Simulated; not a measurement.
Consider ZnSiP$_{2}$ in the chalcopyrite structure (space group I-42d, No. 122; a = 5.353 Å, c = 10.445 Å). Axes: x, y, z lie along a, b, c of the conventional cell.

The values are results of PBEsol/PAW, without spin-orbit coupling, not measurements.

The change: an isotropic linear strain of −3.00 %, atoms relaxed at fixed cell.

Problem. Predict the stress tensor and what it implies for the stiffness.

Solution. Stress of the strained cell less that of the base (GPa, compression positive):
```
  10.34    0.00    0.00
   0.00   10.34    0.00
   0.00    0.00   10.39
```

Then B = −ΔP/(ΔV/V₀) with ΔV/V₀ = -0.0873 gives secant stiffness values (nonlinear terms included at this strain): B (at held cell shape, above the free-shape value) ≈ 119 GPa.

As a check, the harmonic strain energy −½ V₀ Δσ:ε is 54 meV/atom; the computed energy rise is 49 meV/atom.

Whether these cells are dynamically stable was not tested.
